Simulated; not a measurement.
Here is the system:

```
Mg2Ge
1.0
    0.00000     3.19237     3.12191
    3.19237     0.00000     3.12191
    3.19237     3.19237     0.00000
Mg Ge
2 1
Direct
  0.75000   0.75000   0.75000
  0.25000   0.25000   0.25000
  0.00000   0.00000   0.00000
```

All values below come from PBEsol with spin-orbit coupling, rigid bands (plane waves, PAW). Condition of this run: uniaxial stress zz = 2 GPa (compression positive) (the target of the relaxation). Geometry: cell and atoms relaxed with PBEsol, then loaded as said.

### Question
Is this a good metal at this level?

### Answer
No. No gap shows, but r2SCAN opens one on the same cell, so the missing gap may be the functional's error (that test had no spin-orbit coupling). N(E_F) = 0.053 states/eV a cell at 300 K and the Drude plasma energy along the best axis is 0.38 eV, several times under that of a simple or noble metal.
